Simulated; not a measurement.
Start from BN in the zinc blende structure (space group F-43m, No. 216; a = 3.6057 Å). Axes: x, y, z lie along the cube axes.

Modification: uniaxial strain ε_zz = −5.48 %, all other strain components held at zero; the atoms relax in the strained cell.

Levels (PAW): PBEsol (420 eV, no SOC); r2SCAN (500 eV, no SOC); HSE06 (420 eV, spin-orbit coupling left out).

At the geometry relaxed with PBEsol, these levels gave the following band gaps, in shuffled order: (a) 4.83 eV, (b) 4.04 eV, (c) 3.34 eV.

Question: Match each gap to its level.

Answer: (a) HSE06; (b) r2SCAN; (c) PBEsol.

Single points use the geometry relaxed with PBEsol. HSE06 was sampled on its mesh, a few special points and the semilocal edge points, so its gap is an upper bound. No phonon test of stability was made.
